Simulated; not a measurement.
A structure of (Mo,Ru) alloy cell MoRu (body-centred cubic start) off equilibrium:

```
CELL_PARAMETERS angstrom
      1.54161    -4.65680    -4.67292
      4.66591     1.56733     4.67154
     -4.67291    -4.66805     1.55287
ATOMIC_POSITIONS crystal
  Mo 0.87884 0.26050 0.88216
  Mo 0.94618 0.12426 0.43148
  Ru 0.44231 0.12204 0.92866
  Mo 0.49300 0.98976 0.49272
  Mo 0.73465 0.49794 0.76353
  Mo 0.81693 0.38219 0.31170
  Ru 0.30815 0.37115 0.81192
  Ru 0.39068 0.25993 0.37844
  Mo 0.60287 0.74710 0.63392
  Ru 0.69046 0.63304 0.20298
  Mo 0.01352 0.99362 0.99616
  Ru 0.16797 0.61162 0.67802
  Ru 0.24286 0.49039 0.24466
  Ru 0.57725 0.88780 0.06631
  Mo 0.06749 0.87801 0.55603
  Ru 0.12684 0.75062 0.12130
```

Calculation: PBE (plane waves to 420 eV, PAW). Scalar-relativistic, without spin–orbit coupling; the runs are not spin-polarised. Its k-point mesh 5×6×5, Fermi–Dirac width 0.05 eV.

Problem. What forces act on the atoms (eV/Å, in the order given), and what is the pressure?

Solution. 
```csv
atom,Fx,Fy,Fz
Mo1,0.022,0.126,-0.260
Mo2,-0.100,0.307,0.253
Ru3,0.001,0.000,-0.292
Mo4,0.080,-0.143,-0.174
Mo5,0.399,0.179,-0.195
Mo6,-0.293,-0.325,-0.013
Ru7,-0.090,0.222,0.605
Ru8,0.620,-0.336,-0.163
Mo9,0.113,-0.434,-0.140
Ru10,-0.972,-0.095,0.153
Mo11,0.102,0.355,-0.065
Ru12,-0.235,0.267,0.592
Ru13,0.011,0.220,-0.474
Ru14,0.361,-0.380,0.205
Mo15,-0.384,0.134,0.445
Ru16,0.364,-0.096,-0.478
```

Pressure: -0.94 GPa.
